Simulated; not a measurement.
Response to strain in Ge

Base system: Ge in the diamond structure (space group Fd-3m, No. 227; a = 5.6762 Å). Axes: x, y, z lie along the cube axes.

Strains are applied to the cell and any free atomic positions relax; under biaxial strain the out-of-plane vector relaxes too; under stress the whole cell relaxes.

Computed with PBEsol/PAW, spin-orbit coupling left out.

Notes on the quantities. pressure: mean of the normal stresses, compression positive; energy relative to the base: free energy F.

| variant | pressure | space group | shortest interatomic distance | energy relative to the base |
|---|---|---|---|---|
| base | 0.0 GPa | Fd-3m (No. 227) | 2.458 Å | 0 meV/atom |
| biaxial strain +4.80 %, plane normal [001], relaxed out of plane | -3.2 GPa | I4_1/amd (No. 141) | 2.507 Å | +36 meV/atom |
| biaxial strain +1.48 %, plane normal [111], relaxed out of plane | -1.5 GPa | R-3m (No. 166) | 2.462 Å | +4.8 meV/atom |
| uniaxial strain ε_xx = −4.19 % | 3.1 GPa | I4_1/amd (No. 141) | (withheld) | +15 meV/atom |
| uniaxial strain ε_zz = +2.75 % | -1.7 GPa | I4_1/amd (No. 141) | (withheld) | +6.0 meV/atom |
| uniaxial stress, 2 GPa compression along z | – | I4_1/amd (No. 141) | 2.450 Å | +3.3 meV/atom |

### Question
Some entries are withheld; estimate them.

### Answer

- uniaxial strain ε_xx = −4.19 %, shortest interatomic distance: 2.424 Å
- uniaxial strain ε_zz = +2.75 %, shortest interatomic distance: 2.481 Å

Beyond what the load breaks, stability against distortions was not tested.
